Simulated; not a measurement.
The reference is HgSe in the zinc blende structure (space group F-43m, No. 216).

```
CELL_PARAMETERS angstrom
      0.00000     3.12999     3.12999
      3.12999     0.00000     3.12999
      3.12999     3.12999     0.00000
ATOMIC_POSITIONS crystal
  Hg 0.00000 0.00000 0.00000
  Se 0.75000 0.75000 0.75000
```

Cartesian axes are those of the cell as printed.

Level of theory: PBE (PAW; 420 eV plane waves; no spin-orbit coupling).

For the base:

| Quantity | Result |
|---|---|
| Band gap | zero |

The change: tensile biaxial strain of 1.25 % in the plane normal to [111], as in epitaxy on a mismatched substrate; the out-of-plane cell vector and the atoms relax.

Question: Predict the new band gap.

Answer: The band gap stays zero.

Question: What does the calculation give for the energy relative to the base after the change?

Answer: The energy rises by 2.3 meV/atom.

Spin-orbit coupling, missing from the scalar runs, can matter with Hg. Stability against distortions was not tested. The final runs are not spin-polarised. Gaps under 0.05 eV, about the width of the smearing, are given as zero. A zero or small gap of HgSe can be the functional's error rather than a property of the material.
